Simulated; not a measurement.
# Element substitutions in Ga2O3

Start from Ga2O3 in the corundum structure (space group R-3c, No. 167; a = 4.985 Å, c = 13.441 Å (hexagonal axes)).

Each row replaces one element on all its sites; cell and atoms are relaxed.

Level of theory: r2SCAN, spin-orbit coupling left out, earlier PAW set.

```tsv
change	shortest interatomic distance	density	space group
base	1.925 Å	6.46 g/cm³	R-3c (No. 167)
Ga → Ag	2.132 Å	7.07 g/cm³	R-3c (No. 167)
O → F	(withheld)	(withheld)	R-3m (No. 166)
O → C	2.027 Å	(withheld)	R-3c (No. 167)
```

**Question.** Complete the table.

**Answer.** 
- O → F, shortest interatomic distance: 1.988 Å
- O → F, density: 4.54 g/cm³
- O → C, density: 5.21 g/cm³

Whether these cells are dynamically stable was not tested. As relaxed here, Ag2O3, Ga2F3 and Ga2C3 are hypothetical phases, not in the database extracts checked. No Hubbard U is applied, and correlation can decide whether such a compound is a metal. The final runs are not spin-polarised. An odd electron count without spin: Ga2F3. Ga2F3 left the corundum structure on relaxing: its symmetry rose to R-3m and each Ga keeps only three F neighbours. Ga2C3 kept its space group but changed shape markedly.
